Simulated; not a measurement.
Unnamed-code run on Hf (P1, 4 atoms in the cell): self-consistent single point.

Level of theory: LDA (PW92), PAW files made with PBE (plane waves; the unnamed code).

```xyz
4
Lattice="3.1822 0.0000 0.0000 -1.5911 2.7558 0.0000 0.0000 0.0000 10.2386" Properties=species:S:1:pos:R:3 pbc="T T T"
Hf     0.0309     0.0064    -0.0765
Hf    -0.0013     0.0067     5.0934
Hf     0.0085     1.8470     2.6040
Hf     1.5530     0.8958     7.7371
```

Reference input (self-consistent single point, DFT, PBE, plane waves, PAW files): basis.ecutwfc = 420 eV; kpoints.mp_grid.grid = 7 7 2; hamiltonian.xc = pbe; hamiltonian.pseudopotentials = {kind: paw} (the program's default PAW files); scf.occupations.method = fermi_dirac; scf.occupations.width = 0.05 eV. This run's input differs from it in these lines:

Unnamed-code input:
```diff
@@ -16,3 +16,3 @@
 hamiltonian:
-  xc: pbe
+  xc: lda
   pseudopotentials: { paw: { folder: ./paw }, kind: paw }
```

The program printed (abridged):

```
SCF iter   1: F=—  HF=-61910.108942 eV  |F-HF|=—  |Δ(HF+E_count)|=         —  Δρ=3.30e-2  dr2=1.48e0  ethr=3.10e-3  ⟨swp⟩=5.7  Hψ=9876  notcnv=0  defer=2
all-band conjugate gradients solve this SCF's bands
preconditioner: auto → Kerker (q_TF=auto, 2.796 Å⁻¹)
SCF iter   2: F=—  HF=-61909.824563 eV  |F-HF|=—  |Δ(HF+E_count)|=   2.84e-1  Δρ=2.08e-2  dr2=5.72e-1  ethr=1.42e-3  ⟨swp⟩=2.1  Hψ=4030  notcnv=0  defer=98
   [... lines left out ...]
SCF iter   8: F=—  HF=-61909.618843 eV  |F-HF|=—  |Δ(HF+E_count)|=   4.41e-6  Δρ=5.81e-5  dr2=3.45e-6  ethr=2.16e-8  ⟨swp⟩=2.5  Hψ=5922  notcnv=0  defer=98
SCF iter   9: F=—  HF=-61909.618843 eV  |F-HF|=—  |Δ(HF+E_count)|=   1.68e-7  Δρ=1.64e-5  dr2=4.36e-7  ethr=3.31e-9  ⟨swp⟩=3.0  Hψ=5503  notcnv=0  defer=98
SCF iter  10: F=—  HF=-61909.618843 eV  |F-HF|=—  |Δ(HF+E_count)|=   6.50e-8  Δρ=9.22e-6  dr2=1.54e-7  ethr=1.00e-12  ⟨swp⟩=6.7  Hψ=35593  notcnv=0
SCF iter  11: F=-61909.618842 eV  HF=-61909.618842 eV  |F-HF|=2.62e-8  |Δ(HF+E_count)|=   6.43e-8  Δρ=4.05e-6  dr2=2.50e-8  ethr=9.62e-11  ⟨swp⟩=7.3  Hψ=15923  notcnv=0
SCF 1 converged in 11 iterations: F = -61909.618842 eV  dr2 = 2.50e-8
Free energy (F): -61909.618842 eV
Internal energy: -61909.590389 eV  (E = F + TS)
E sigma→0 (E₀):  -61909.604616 eV
Entropy (-TS):   -0.028454 eV (-7.113 meV/atom)
Fermi energy:    17.695197 eV
--- Forces (eV/Å), atoms counted from 1 ---
  atom   1  Hf    -0.08909946    -0.03496181     0.40293760
  atom   2  Hf    -0.01414490    -0.01233939     0.09093123
  atom   3  Hf     0.00123482    -0.00431521    -0.15274501
  atom   4  Hf     0.10200977     0.05161666    -0.34113690
--- Stress (GPa, compression-positive) ---
       -6.709735       0.250281      -0.155499
        0.250282      -7.002885      -0.070428
       -0.155499      -0.070428      -7.135410
  P = ⅓ Tr σ = -6.9493 GPa (-69.493 kbar)
  The stress holds the Pulay correction. Without it, at fixed plane waves, as pw.x and ABINIT print it: P = -6.9840 GPa
```

The run converged in 11 iterations. Against the reference run the pressure goes from 1.40 to -6.95 GPa and the largest force goes from 0.562 to 0.414 eV/Å.

The starting cell was generated: these elements placed on a structure prototype, without a prior relaxation; it need not be a known phase or ordering of this composition. Its atoms were displaced at random from the sites of space group no. 194. With a pressure of about -7 GPa the cell is away from its equilibrium volume at this level. The unnamed code's pressure includes its estimate of the finite-basis (Pulay) stress.
